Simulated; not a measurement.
Here is the system:

```xyz
3
Lattice="0.0087 3.0004 3.0004 3.0004 0.0087 3.0004 3.0091 3.0091 0.0000" Properties=species:S:1:pos:R:3 pbc="T T T"
Pb     0.0000     0.0000     0.0000
F      1.5045     1.5045     1.4971
F      4.5136     4.5136     4.5037
```

No spin polarisation.

Method: Kohn–Sham DFT with the PBE functional, run with PAW and 420 eV plane waves, no SOC. Settings: 10×10×10 k-points, 0.05 eV Fermi–Dirac smearing.

### Question
Predict the pressure (mean of the normal stresses, compression positive).

### Answer
0.0 kbar.

### Question
What band gap does the calculation give?

### Answer
4.42 eV.

### Question
Predict the electron mass.

### Answer
2.5 mₑ along k, 0.50 mₑ across (at X).

With Pb present, leaving out spin-orbit coupling can change the band edges. The cells carry an imposed strain or load. Effective masses come from finite differences of ±0.01 Å⁻¹. Along k means along the line from Γ to the band edge. Whether these cells are dynamically stable was not tested. The cell was made from PbF2 in the fluorite structure (space group Fm-3m, No. 225) by this change: tensor shear ε_xy = +0.29 %.
